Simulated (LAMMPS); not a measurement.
Size series of Si (diamond structure), shape sphere, heated in steps. The energies above bulk are those at 0 K, not of the heated particles.

Method: classical MD, pair style tersoff, file SiCGe.tersoff (SiCGe.tersoff-Si(D)-Ge), run in LAMMPS.

| atoms | energy above bulk (eV/atom) |
|---|---|
| 87 | 0.900 |
| 705 | 0.430 |
| 1683 | 0.351 |

Question: Fit a straight line, y = a + b x^(-1/3), to these rows (x is the first column, y the second) and predict the run at x = 175.

Answer: Least squares gives a = 0.0039643 and b = 3.954. At x = 175 the fit predicts 0.711 eV/atom. The run itself gave 0.672 eV/atom, so the fit is 5.8 % high.

Caution (2 of the 4 runs): the potential energy dips on heating as the particle rearranges, so no melting point is read from it.
